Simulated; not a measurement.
An input (plane-wave PAW DFT at the PBE level (420 eV), no spin-orbit coupling):

Input:
```yaml
crystal:
  lattice:
    - [3.8390443062, 0, 0]
    - [0, 3.8390443062, 0]
    - [0, 0, 4.7814794639]
  atoms:
    - { symbol: Ti, position: [0.5, 0.5, 0.4810730504] }
    - { symbol: Pb, position: [0, 0, 0.0400741836] }
    - { symbol: O, position: [0.5, 0.5, 0.8449725] }
    - { symbol: O, position: [0.5, 0, 0.369940133] }
    - { symbol: O, position: [0, 0.5, 0.369940133] }
basis: { ecutwfc: 420, ecutrho_ratio: 4, xc_grid: 2, fft_grid_basis: typed }
kpoints: { mp_grid: { grid: [9, 9, 7] } }
hamiltonian:
  xc: pbe
  dispersion: none
  pseudopotentials: { kind: paw }
scf: { occupations: { method: fermi_dirac, width: 0.05 }, convergence: { dr2_threshold: 0.0000000005 } }
output: { forces: true, stress: true }
checkpoint: { write: state.ck, write_every: 1000 }
```

Which symmetry and how many k-points will the program report, and about how many plane waves at Γ?

Space group P4mm (ITA 99) with 8 operations, k-points 60 of 567, and 1383 plane waves at Γ.

Whether these cells are dynamically stable was not tested. The final runs are not spin-polarised. The cell is PbTiO3 (space group P4mm, No. 99).
